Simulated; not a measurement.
Unnamed-code run on a (100) slab of Cu3N (cut from a parent of space group no. 221; 12 atoms in the cell): self-consistent single point.

Method: PBEsol, PAW files made with PBE (plane waves; the unnamed code).

```
CELL_PARAMETERS angstrom
      3.83951     0.00000     0.00000
      0.00000     3.83951     0.00000
      0.00000     0.00000    25.53680
ATOMIC_POSITIONS crystal
  Cu 0.00000 0.50000 0.38796
  Cu 0.00000 0.00000 0.31327
  Cu 0.50000 0.00000 0.38796
  Cu 0.00000 0.50000 0.53735
  Cu 0.00000 0.00000 0.46265
  Cu 0.50000 0.00000 0.53735
  Cu 0.00000 0.50000 0.68673
  Cu 0.00000 0.00000 0.61203
  Cu 0.50000 0.00000 0.68673
  N  0.00000 0.00000 0.38796
  N  0.00000 0.00000 0.53735
  N  0.00000 0.00000 0.68673
```

Reference input (self-consistent single point, DFT, LDA (PW92), plane waves, PAW files made with PBE): kpoints.mp_grid.grid = 7 7 1; hamiltonian.xc = lda; hamiltonian.pseudopotentials = {kind: paw} (the program's default PAW files); scf.occupations.method = methfessel_paxton; scf.occupations.width = 0.136 eV. This run's input differs from it in these lines:

Unnamed-code input:
```diff
@@ -23,3 +23,3 @@
 hamiltonian:
-  xc: lda
+  xc: pbesol
   pseudopotentials:
```

The program printed (abridged):

```
SCF iter   1: F=—  HF=-60443.089420 eV  |F-HF|=—  |Δ(HF+E_count)|=         —  Δρ=1.68e-1  dr2=8.43e1  ethr=3.10e-3  ⟨swp⟩=6.4  Hψ=4364  notcnv=0  defer=12
all-band conjugate gradients solve this SCF's bands
preconditioner: auto → LDOS
SCF iter   2: F=—  HF=-60530.564967 eV  |F-HF|=—  |Δ(HF+E_count)|=    8.75e1  S|Δr|=    0.00e0  Δρ=3.49e-1  dr2=7.44e2  ethr=3.10e-3  ⟨swp⟩=4.8  Hψ=3651  notcnv=0  defer=117  recentre
   [... lines left out ...]
SCF iter  16: F=—  HF=-60428.347527 eV  |F-HF|=—  |Δ(HF+E_count)|=   1.04e-6  S|Δr|=    0.00e0  Δρ=1.57e-5  dr2=1.07e-6  ethr=6.77e-10  ⟨swp⟩=2.0  Hψ=1863  notcnv=0  defer=127
SCF iter  17: F=—  HF=-60428.347527 eV  |F-HF|=—  |Δ(HF+E_count)|=   1.76e-7  S|Δr|=    0.00e0  Δρ=6.99e-6  dr2=2.59e-7  ethr=5.76e-10  ⟨swp⟩=2.0  Hψ=1273  notcnv=0  defer=127
SCF iter  18: F=-60428.347527 eV  HF=-60428.347527 eV  |F-HF|=9.63e-8  |Δ(HF+E_count)|=   7.29e-8  S|Δr|=    0.00e0  Δρ=2.81e-6  dr2=2.82e-8  ethr=5.38e-11  ⟨swp⟩=14.7  Hψ=5482  notcnv=0
SCF 1 converged in 18 iterations: F = -60428.347527 eV  dr2 = 2.82e-8
Stability not checked (fill_not_monotonic)
Free energy (F): -60428.347527 eV
Internal energy: -60428.340338 eV  (E = F + TS)
E sigma→0 (E₀):  -60428.345730 eV
Entropy (-TS):   -0.007189 eV (-0.599 meV/atom)
Fermi energy:    2.226269 eV
--- Forces (eV/Å), atoms counted from 1 ---
  atom   1  Cu     0.00000000     0.00000000    -0.08338352
  atom   2  Cu     0.00000000     0.00000000     0.55301912
  atom   3  Cu     0.00000000     0.00000000    -0.08338352
  atom   4  Cu    -0.00000000     0.00000000    -0.01331083
   [... lines left out ...]
  atom  12  N      0.00000000     0.00000000    -0.42446705
--- Stress (GPa, compression-positive) ---
       -4.258248       0.000000      -0.000000
        0.000000      -4.258248       0.000000
       -0.000000       0.000000      -2.021918
  P = ⅓ Tr σ = -3.5128 GPa (-35.128 kbar)
  The stress holds the Pulay correction. Without it, at fixed plane waves, as pw.x and ABINIT print it: P = -3.6063 GPa
```

The run converged in 18 iterations. Against the reference run the largest force goes from 0.973 to 0.553 eV/Å.

The starting cell comes from a database of computed structures (which also holds hypothetical and non-ambient phases and stackings), without a prior relaxation at this level. The slab is cut from that crystal, and its faces are unrelaxed. Its lattice was rescaled in the plane by a random factor within 2.5 % of one. Spin polarisation is off. The two faces of this cut differ, and no dipole correction was used.

Cost on one core of a shared machine: roughly 30 s.
